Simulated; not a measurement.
A working input for the (110) slab of Hf (cut from a parent of space group no. 194; 10 atoms in the cell) (DFT, PBE, plane waves, PAW files):

Input:
```yaml
crystal:
  lattice:
    - [5.08388700, 0.00000000, 0.00000000]
    - [0.00000000, 5.57194000, 0.00000000]
    - [0.00000000, 0.00000000, 22.38480000]
  atoms:
    - { symbol: Hf, position: [0.75000000, 0.41666700, 0.35738500] }
    - { symbol: Hf, position: [0.25000000, 0.75000000, 0.35738500] }
    - { symbol: Hf, position: [0.75000000, 0.91666700, 0.42869300] }
    - { symbol: Hf, position: [0.25000000, 0.25000000, 0.42869300] }
    - { symbol: Hf, position: [0.75000000, 0.41666700, 0.50000000] }
    - { symbol: Hf, position: [0.25000000, 0.75000000, 0.50000000] }
    - { symbol: Hf, position: [0.75000000, 0.91666700, 0.57130700] }
    - { symbol: Hf, position: [0.25000000, 0.25000000, 0.57130700] }
    - { symbol: Hf, position: [0.75000000, 0.41666700, 0.64261500] }
    - { symbol: Hf, position: [0.25000000, 0.75000000, 0.64261500] }
kpoints:
  mp_grid:
    grid: [4, 3, 1]
hamiltonian:
  xc: pbe
  pseudopotentials:
    paw: { folder: ./paw }
    kind: paw
scf:
  occupations:
    method: cold
    width: 0.02 Ry
output:
  forces: true
  eigenvalues: true
  stress: true
```

The run converged in 11 iterations: free energy E − TS (on the zero of these files) -157215.1117 eV; Fermi level (on the code's own zero) 4.45 eV; pressure averaged over the cell with its vacuum -2.42 GPa; largest force (vector length) 1.141 eV/Å. Each of these slips is then made, one at a time:

(1)
```diff
+  max_iter: 2
```

(2)
```diff
+  max_iter: 40
+  convergence:
+    dr2_threshold: 1.0e-22 eV
```

Task: How does each altered input end?

Result: 
(1) An iteration limit that is too low. The run ended unconverged after 2 iterations.
```
did not converge after 2 iterations: dr2 = 8.94e1 (threshold 1.00e-7), under the density mixer `msr1`, which `scf.mixing.algorithm: auto` chose by the deck's other keys (type `scf.mixing.algorithm: msr1` to keep it); raise `scf.max_iter`, which need not help a stalled SCF, or adjust the mixing (`scf.mixing`) or, under a smearing, its width (`scf.oc [...]
```

(2) A threshold far tighter than needed, beside a limit on iterations. The run converged in 32 iterations, and against the sound input the free energy stays essentially unchanged (within 1 meV/atom) and the largest force stays at 1.141 eV/Å. It cost iterations: the sound input took 11.

The starting cell comes from a database of computed structures (which also holds hypothetical and non-ambient phases and stackings), without a prior relaxation at this level. The slab is cut from that crystal, and its faces are unrelaxed. Its lattice was rescaled in the plane by a random factor within 2.5 % of one. In the base run, forces exceed 1 eV/Å. Without a gap this mesh is coarse (it stands for a supercell whose shortest in-plane vector is 17 Å).

Left out of this page: 2 runs of the series outside the window shown, repeating another row's setting, or not comparable; 1 run of the series stopped by limits of time or memory.
